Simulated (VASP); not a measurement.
## CaF2: energy against volume

CaF2 (fluorite, Fm-3m, 12.673 Å³/atom and stress up to 0.19 GPa in the relaxed cell, cube axes along x, y and z) under an equal strain ε along all three axes. LDA in VASP (plane waves, PAW), 600 eV, 10×10×10 Γ-centred mesh, Gaussian smearing 0.05 eV; ions are relaxed, or left where forces stay under 0.02 eV/Å, within the symmetry of each cell. Against the start cell, which lies near the measured one, the relaxed cell differs by -6.6 % in volume; the values below rest on it.

Here V stands for volume and E for E less E0.

| volume (Å³/atom) | E less E0 (meV/atom) | pressure (GPa) |
|---|---|---|
| 11.5662 | ? | ? |
| 11.9277 | 16.99 | 6.89 |
| 12.1112 | 9.64 | 4.93 |
| 12.2965 | 4.46 | 3.10 |
| 12.4838 | 1.29 | 1.40 |
| 12.6729 | 0.00 | -0.19 |
| 12.8640 | 0.59 | -1.65 |
| 13.0569 | 2.88 | -3.01 |
| 13.2518 | 6.77 | -4.30 |
| 13.4486 | 12.25 | -5.47 |

The 9 complete rows are fitted with the third-order Birch-Murnaghan form, a cubic in V^(-2/3), E against V. With u = V^(-2/3) - 0.184, the rows have u = 0.007556, 0.005616, 0.003706, 0.001824, -0.000029, -0.001856, -0.003654, -0.005427, -0.007173. Least squares gives E = 0.027 + 195.73·u + 267871·u² + 433332·u³. Residuals (row less fit): 0.004, -0.011, 0.007, 0.012, -0.022, 0.006, 0.013, -0.015, 0.004; standard error 0.016 (degrees of freedom: 5). Its minimum lies at u = -0.000366, so V0 = (0.183634)^(-3/2) = 12.71. There d²E/du² = 534800 and d³E/du³ = 2600000, so B0 = (4/9) × 12.71^(-7/3) × 534800 × 0.160218 = 101 GPa (the last factor turns the table's units into GPa), and B0' = 4 + (2/3) × 0.183634 × (2600000)/534800 = 4.6. B0' rests on the cubic coefficient alone and has a standard error of 0.1 from these residuals.

### Question
Estimate the missing E (V = 11.5662); what did the run itself give?

### Answer
u = 0.011527, so E = 0.027 + 195.73 × 0.011527 + 267871 × 0.011527² + 433332 × 0.011527³ = 38.539 meV/atom. The calculation gives 38.48 meV/atom, 0.059 meV/atom below the prediction (0.2 % of the range of E in the table). The row lies outside the fitted rows, so this is an extrapolation. From the scatter of the fitted rows alone, a prediction at this place has a standard error of 0.076 meV/atom, so the miss is 0.8 times that.

Other structures, which can take over under pressure, weren't tried. The same form fitted to the pressure column gives B0' = 4.5; series where the two differ by over 0.4 aren't shown. Rows are the converged runs of the series near zero and its far end, less any whose ions stayed unrelaxed beside relaxed ones; series whose fitted rows scatter by over a few per cent of the range, as at a crossing or softening among them, aren't shown in this form.
